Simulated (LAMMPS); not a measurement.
Film growth with the substrate temperature varied; first case: 160 Cd and 160 Se atoms arriving one at a time, 3 ps apart with 0.2 eV each, on 919 Å² of the (001) face of CdSe (zinc blende) held at 300 K.

Method: classical MD, pair style sw, file CdTeZnSeHgS0.sw; code LAMMPS.

```tsv
T (K)	crystalline share	film	roughness	height	below the old surface
300	0.55	partly crystalline	1.7 Å	11 Å	0 of 319
520	0.85	crystalline	2.8 Å	10 Å	0 of 317
750	0.97	crystalline	2.2 Å	10 Å	1 of 318
980	0.95	crystalline	2.4 Å	10 Å	1 of 313
```

Caution: growth rates of MD are many orders above those of real deposition.

Caution: in nature this polymorph isn't the stable one over the whole range of temperature at this pressure, and short runs keep a crystal in its starting form.

Caution: the face is polar, and the species on top of the substrate isn't recorded. It may differ between the cases: the substrate holds as many Cd as Se atoms at 300 K, but more Cd than Se at the other temperatures. So the step from 300 K to 520 K needn't be due to temperature alone.
